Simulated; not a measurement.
Cell and atoms of amorphous Hf17O36La:

```
Hf17LaO36
1.0
    8.91488     0.00000     0.00000
    0.00000     8.91488     0.00000
    0.00000     0.00000     8.91488
Hf O La
17 36 1
Cartesian
  3.60954   8.54046   3.06722
  0.55308   8.78741   4.64811
  2.13449   2.24079   1.71784
  6.37276   4.89871   7.03239
  2.17651   2.46883   4.84514
  6.98939   3.81710   3.27856
  7.91161   1.13338   2.00993
  1.35641   5.79070   3.38040
  6.72656   7.02262   4.51704
  1.80812   7.93859   0.62208
  8.90601   2.59515   7.42944
  7.68126   6.81752   1.42589
  3.05362   3.74404   7.74227
  4.71758   5.25015   1.18385
  3.53957   7.36631   6.17562
  6.97669   8.28529   7.70952
  0.66263   5.99107   7.07635
  8.04093   8.11063   3.11178
  8.24310   4.47457   7.85554
  7.56015   6.45455   6.39991
  0.71106   1.47395   5.92309
  3.71296   2.68749   6.14525
  6.14588   6.15493   2.60883
  8.03489   3.11901   1.67068
  1.62328   2.49265   8.52956
  1.27804   3.95136   6.28725
  7.28053   1.40068   7.60321
  0.78586   1.50444   3.33963
  6.75649   3.66146   5.48144
  5.01274   4.06990   8.26816
  2.82394   5.65636   7.28855
  6.25672   6.24018   8.86330
  3.53122   6.89895   1.46965
  3.17195   0.53456   1.19602
  3.45384   1.74062   3.34230
  5.08506   8.41325   7.02113
  5.20724   6.04701   5.68913
  3.24519   6.54894   4.21705
  0.97547   6.79854   5.26837
  2.73668   0.07891   5.07901
  7.58902   8.67620   5.57978
  5.23646   3.84251   2.47183
  1.87426   3.87241   3.38627
  6.85958   1.80799   3.59092
  8.26019   5.46792   3.69996
  0.64546   0.68355   0.92462
  3.04314   3.98352   0.93834
  2.07092   7.87079   7.56683
  1.65893   7.93237   2.99308
  6.87403   8.68008   0.86511
  5.29903   8.38288   4.13392
  0.76444   6.17078   1.45853
  8.71858   7.32831   8.47239
  5.66464   1.47087   5.51531
```

Methods: PBE, scalar-relativistic without spin-orbit coupling; r2SCAN, scalar-relativistic without spin-orbit coupling; HSE06, scalar-relativistic without spin-orbit coupling. Neutral PBE cell, which sets geometry, pressure and energy: sampling: a 2×2×2 Γ-centred mesh; Fermi-Dirac width 0.02 eV; collinear spin, started from a total moment of 1 μB. The usual formal charges leave 1 holes over, so the level spacing at the Fermi energy parts defect or band states and needn't be the band gap. In the spin-polarised cell the level spacing at the Fermi energy can part levels of unlike spin. Exact exchange is cut at the faces of this 9 Å cell, which leaves hybrid gaps a finite-size error.

The cell was made by melting and quenching with the CHGNet potential and then relaxed with DFT. O atoms were pushed apart under 1.9 Å during the dynamics, to hinder bonds among them. The hot cell started wider than the set density and was brought back towards it in steps. It is the lowest in DFT energy of 2 quenches. It is a model cell: composition and starting density were chosen by hand, and all elements were melted together. No dispersion term was used. Its density started from a set value of 8.79 and ended at 8.79 g/cm³. The quench (nominally 380 K/ps over its main leg) was far faster than any real one, so the model tends to hold more defects than a real film. One small periodic cell is one sample of the glass; other quenches scatter about these values. The volume was held where the preparation left it.

### Question
Give the pressure, the energy against reference phases and the spacing of the highest filled and lowest empty levels.

### Answer

| Item | Value |
|---|---|
| Pressure on a 2×2×2 Γ-centred mesh | 2.51 GPa |
| Largest force and stress component on that mesh (the relaxation ran on the zone centre alone) | 0.11 eV/Å and 3.4 GPa |
| Energy relative to HfO2 (P2_1/c) + hexagonal La2O3 + O2 gas (lowest mix at this level among the phases computed, not always the ambient ones) | 0.219 eV/atom |
| Level spacing at the Fermi energy on a 2×2×2 Γ-centred mesh (PBE) | 0.14 eV |
| Level spacing at the Fermi energy at the zone centre (PBE) | 0.33 eV |
| Level spacing at the Fermi energy at the zone centre (r2SCAN) | 0.66 eV |
| Level spacing at the Fermi energy at the zone centre (HSE06) | 1.75 eV |
| Distance between the nearest levels spread over more than a fifth of the atoms or a third of the atoms of their main element (six at least) (PBE, zone centre) | 4.04 eV |
| Net moment | 0.99 μB |

### Question
At PBE and the zone centre, how localised are the states just below and above the Fermi level (participation number: the atoms over which a state spreads)?

### Answer
The highest filled state is spread over 4.6 atoms' worth, largest on O42, with weights by element (charge in smoothed Voronoi cells) O 0.94, Hf 0.06, La 0.00. The lowest empty state is spread over 3.9 atoms' worth, largest on O38, with weights by element (charge in smoothed Voronoi cells) O 0.96, Hf 0.04, La 0.00.

At PBE the levels at both edges of the gap are localised (band-tail or defect states), and the nearest spread-out levels lie 4.0 eV apart at the zone centre. The spacing at the Fermi energy is 0.33 eV at the zone centre but 0.14 eV on the 2×2×2 mesh, so it is a value of this cell and mesh.

Cut-offs for bonds: Hf-Hf 3.34 Å, Hf-O 2.90 Å, Hf-La 3.65 Å, O-O 1.58 Å, O-La 3.00 Å, La-La 3.96 Å. Two cations that share two anions don't count as bonded, nor two that share one unless they lie closer than Hf-Hf 3.25 Å, Hf-La 3.55 Å, La-La 3.85 Å.

A PBE run started with 1 μB on atoms that lack a bond or may hold spare charge kept moments, at no lower energy.
